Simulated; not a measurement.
The work function (top / bottom face where they differ) in a series of structures.

Cell A: a slab of Al (fcc, Fm-3m) cut along (111), 4 atoms, hexagonal cell of 2.86 Å (7.1 Å²), symmetry P-3m1 within 0.02 Å, 7.0 Å thick under 16 Å of vacuum, in-plane vectors held at the crystal's; planes from bottom to top: Al × 4; all atoms within 0.5 Å of the crystal's sites, in a cell too small to show a reconstruction; spin state with PBE: run without spin, k-point mesh 18×18×1.
```
Al
1.0
    2.85711     0.00000     0.00000
    1.42856     2.47433     0.00000
    0.00000     0.00000    22.99847
Al
4
Direct
  0.33333   0.33333   0.34782
  0.66667   0.66667   0.44992
  0.00000   0.00000   0.55008
  0.33333   0.33333   0.65218
```

Cell B: a slab of Al (fcc, Fm-3m) cut along (111), 9 atoms, hexagonal cell of 2.86 Å (7.1 Å²), symmetry P-3m1 within 0.02 Å, 18.7 Å thick under 16 Å of vacuum, in-plane vectors held at the crystal's; planes from bottom to top: Al × 9; all atoms within 0.5 Å of the crystal's sites, in a cell too small to show a reconstruction; spin state with PBE: run without spin, k-point mesh 18×18×1.
```
CELL_PARAMETERS angstrom
      2.85711     0.00000     0.00000
      1.42856     2.47433     0.00000
      0.00000     0.00000    34.66258
ATOMIC_POSITIONS crystal
  Al 0.33333 0.33333 0.23049
  Al 0.66667 0.66667 0.29843
  Al 0.00000 0.00000 0.36541
  Al 0.33333 0.33333 0.43279
  Al 0.66667 0.66667 0.50000
  Al 0.00000 0.00000 0.56721
  Al 0.33333 0.33333 0.63459
  Al 0.66667 0.66667 0.70157
  Al 0.00000 0.00000 0.76951
```

All numbers come from an electronic-structure code, plane waves with PAW, its PAW set soft_1, cutoff 420 eV, 500 eV for r2SCAN. The structures are at rest with PBE, within the held lattices; other levels are single points on them. Neutral cells; Fermi-Dirac smearing of at most 0.10 eV in the solids, energies taken to zero width. The lattices are those relaxed with PBE, so at other levels the solids can be strained, which adds to the spread. No structure search was made; lower ones may exist. No correction for cell size. A dispersion term ran beside these levels; it doesn't touch the electrons. Vacuum level less Fermi level; the slabs are metallic.

Question: What does PBE give for the work function (top / bottom face where they differ) of each cell (eV)?

Answer: 
```csv
system,PBE
A,4.04
B,4.06
```

With PBE the top face's value differs by no more than 0.02 eV between the cells.

Question: And at the other levels?

Answer: 
```tsv
system	r2SCAN
A	4.08
B	4.11
```

With r2SCAN the top face's value differs by no more than 0.03 eV between the cells.
